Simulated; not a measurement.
Consider the following.

End structure of the (0001) surface of ZrB2 in its 1x1 cell (cut with top plane Zr, bottom plane Zr):

```
CELL_PARAMETERS angstrom
      3.17063     0.00000     0.00000
     -1.58532     2.74585     0.00000
      0.00000     0.00000    26.50000
ATOMIC_POSITIONS crystal
  Zr 0.00000 0.00000 0.36889
  B  0.33333 0.66667 0.43284
  B  0.66667 0.33333 0.43284
  Zr 0.00000 0.00000 0.50000
  B  0.33333 0.66667 0.56716
  B  0.66667 0.33333 0.56716
  Zr 0.00000 0.00000 0.63111
```

Set-up: 7 atoms, B4Zr3, 7.1 Å thick at the start (thin: gaps and levels are the slab's own); mesh 10x10x1; 0.1 eV smearing; dipole correction on; all atoms relaxed; held to the start's symmetry, so lower structures may exist; no spin, no spin-orbit, no U.

Problem. What work function of the top face does PBE give?

Solution. 4.47 eV
